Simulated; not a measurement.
Time series of an NVE run of composition Si15B, cell Si60B4, first heated far above this temperature, then brought to it, at a temperature that wasn't checked against the liquidus, so perhaps supercooled [in the run: it was liquid; density 2.49 g/cm³]. Computed with PBE (plane waves, PAW). Free energies are counted from the first row's. On the run's last frame a denser k-mesh moved the forces by 0.110 eV/Å rms, the static pressure by 0.02 GPa and the free energy by 10 meV/atom, which is about how far such values are converged.

```csv
t (fs),F − F0 (eV),E_kin (eV),P (GPa)
0.0,0.000,10.529,-0.66
144.0,-0.243,10.770,-0.23
288.0,-1.417,11.943,-0.92
432.0,-1.170,11.702,0.77
576.0,-2.177,12.708,-0.34
720.0,-0.382,10.916,-0.96
864.0,-3.440,13.963,-1.45
1008.0,-2.308,12.835,0.35
1152.0,-2.295,12.820,0.98
1296.0,-0.951,11.482,1.22
1440.0,-1.930,12.457,-1.64
1584.0,-0.981,11.507,0.06
1728.0,-2.194,12.721,-0.61
1872.0,-1.825,12.351,-1.75
2016.0,-2.116,12.640,1.01
2160.0,-2.169,12.696,-1.25
2304.0,0.115,10.416,-1.05
2448.0,-2.618,13.141,-1.11
2592.0,-1.602,12.131,-0.51
2736.0,-3.193,13.715,-0.74
2880.0,-1.200,11.729,-0.72
3024.0,-1.234,11.761,-2.07
3168.0,-1.265,11.795,-0.96
3312.0,-0.379,10.905,-1.13
3456.0,-1.812,12.344,-0.35
3600.0,-0.846,11.378,-0.80
3744.0,-0.685,11.216,-0.69
3888.0,-1.536,12.061,0.47
4032.0,-0.229,10.757,1.21
4176.0,-2.572,13.100,-0.32
4320.0,-2.963,13.490,0.48
4464.0,-1.847,12.378,0.02
4608.0,-2.242,12.768,-0.48
4752.0,-2.479,13.008,-0.37
4896.0,-1.008,11.536,0.43
5040.0,0.087,10.444,-0.03
5184.0,-1.948,12.477,0.56
5328.0,-0.306,10.835,-0.11
5472.0,-0.284,10.809,-0.56
5616.0,-1.883,12.412,-0.62
5760.0,-0.701,11.231,-0.75
5904.0,-0.954,11.483,0.92
6048.0,-1.193,11.717,-0.77
6192.0,-1.052,11.579,-0.19
6336.0,-1.646,12.170,0.10
6480.0,-1.246,11.776,-1.47
6624.0,-0.871,11.404,-1.70
6768.0,-0.055,10.589,-1.19
6912.0,-0.217,10.749,-1.10
7056.0,-1.036,11.567,-0.39
7200.0,-1.043,11.569,-0.52
7344.0,-3.069,13.594,0.93
```

Q: Estimate the mean temperature and pressure of the run and judge its energy conservation.

A: With 3N − 3 = 189 degrees of freedom, T = 2⟨E_kin⟩/((3N − 3)k_B) = 1459 ± 5 K over all steps; mean pressure -0.38 ± 0.06 GPa; F + E_kin drifts by 0.00 meV/atom per ps, negligible against the kinetic energy.
